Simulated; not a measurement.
Alloy series in Sb2Te3

Start from Sb2Te3 in the Bi2Te3 type structure (space group R-3m, No. 166; a = 4.286 Å, c = 30.930 Å (hexagonal axes)).

The other end (x = 1) is Bi2Te3 (space group R-3m, No. 166): 35.00 Å³/atom, gap 0.68 eV.

Bi replaces a fraction x of Sb; each row is one arrangement (x, atoms in the cell, starting space group or random), fully relaxed.

Level of theory: r2SCAN+rVV10, no SOC.

Notes on the quantities. bowing parameter b of this ordering: Eg = [1−x] Eg[0] + x Eg[1] − b x [1−x]; deviation of the volume from the linear: Vegard-type) interpolation.

| change | density | bowing parameter b of this ordering | deviation of the volume from the linear |
|---|---|---|---|
| base | 6.34 g/cm³ | – | – |
| x(Bi) = 0.25, 10 atoms, Pm | 6.66 g/cm³ | 0.0 eV | +0.1 % |
| x(Bi) = 0.5, 10 atoms, P2_1/m | 6.97 g/cm³ | 0.0 eV | (withheld) |
| x(Bi) = 0.75, 10 atoms, Cm | 7.29 g/cm³ | 0.1 eV | +0.1 % |

Problem. What belongs in the blanks?

Solution. 
- x(Bi) = 0.5, 10 atoms, P2_1/m, deviation of the volume from the linear: +0.3 %

Each cell is one ordered arrangement of few atoms, which overstates ordering effects compared with a random alloy. With Bi, Sb and Te present, leaving out spin-orbit coupling can change the band edges. Stability against distortions was not tested.
